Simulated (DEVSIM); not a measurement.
System: Pd/Ta2O5/n-GaAs capacitor, at 400 K.

| layer (left to right) | material | thickness (nm) | Nd (cm⁻³) |
|---|---|---|---|
| 1 | Ta2O5 | 2.50 | - |
| 2 | GaAs | 4400 | 2.1e16 |

Metal gate on the left, work function 5.2 eV. Fixed charge at the semiconductor interface 1.2e10 cm⁻² (in units of +e); no interface traps.

This is a model device: material constants are rounded textbook-type values typed into the input, and sizes, dopings and lifetimes were drawn at random. Values at 300 K; Nc and Nv go as T^1.5, mobilities as T to minus their exponent, the gap by Varshni's rule with the affinity fixed.

| parameter | Ta2O5 | GaAs |
|---|---|---|
| gap (eV) | 4.4 | 1.424 |
| affinity (eV) | 3.3 | 4.07 |
| permittivity | 24 | 12.9 |
| Nc (cm⁻³) | - | 4.7e17 |
| Nv (cm⁻³) | - | 9e18 |
| Varshni α (eV/K) | - | 0.000541 |
| Varshni β (K) | - | 204 |

Model (solved in DEVSIM): 1D Poisson equation in equilibrium, Boltzmann statistics, complete ionisation; no quantum confinement or tunnelling. Metal contacts follow the ideal Schottky-Mott rule: no Fermi-level pinning, no interface dipoles.

**Question.** Tabulate band edges, carrier densities and field at 0.3 V on the gate.

**Answer.** Energies count from the Fermi level of the right contact; mesh points crowd at the junctions.

| x (μm) | Ec (eV) | Ev (eV) | n (cm⁻³) | p (cm⁻³) | field (V/cm) |
|---|---|---|---|---|---|
| 0.000 | 1.600 | -2.800 | < 1e2 | < 1e2 | -35000 |
| 0.0008929 | 1.597 | -2.803 | < 1e2 | < 1e2 | -35000 |
| 0.001787 | 1.594 | -2.806 | < 1e2 | < 1e2 | -35000 |
| 0.002668 | 0.820 | -0.557 | 3.3e7 | 1.3e12 | -63000 |
| 0.005012 | 0.806 | -0.572 | 5.1e7 | 8.7e11 | -62000 |
| 0.009080 | 0.781 | -0.597 | 1.1e8 | 4.2e11 | -61000 |
| 0.01765 | 0.730 | -0.647 | 4.6e8 | 9.7e10 | -58000 |
| 0.04491 | 0.582 | -0.795 | 3.3e10 | 1.3e9 | -50000 |
| 0.09317 | 0.375 | -1.002 | 1.4e13 | 3300000 | -36000 |
| 0.2015 | 0.151 | -1.226 | 9.0e15 | 5000 | -7500 |
| 0.4232 | 0.122 | -1.255 | 2.1e16 | 2100 | -16 |
| 1.128 | 0.122 | -1.255 | 2.1e16 | 2100 | ≈ 0 |
| 2.347 | 0.122 | -1.255 | 2.1e16 | 2100 | ≈ 0 |
| 3.428 | 0.122 | -1.255 | 2.1e16 | 2100 | ≈ 0 |
| 4.051 | 0.122 | -1.255 | 2.1e16 | 2100 | ≈ 0 |
| 4.236 | 0.122 | -1.255 | 2.1e16 | 2100 | ≈ 0 |
| 4.324 | 0.122 | -1.255 | 2.1e16 | 2100 | ≈ 0 |
| 4.366 | 0.122 | -1.255 | 2.1e16 | 2100 | ≈ 0 |
| 4.389 | 0.122 | -1.255 | 2.1e16 | 2100 | ≈ 0 |
| 4.397 | 0.122 | -1.255 | 2.1e16 | 2100 | ≈ 0 |
| 4.401 | 0.122 | -1.255 | 2.1e16 | 2100 | ≈ 0 |
| 4.402 | 0.122 | -1.255 | 2.1e16 | 2100 | ≈ 0 |
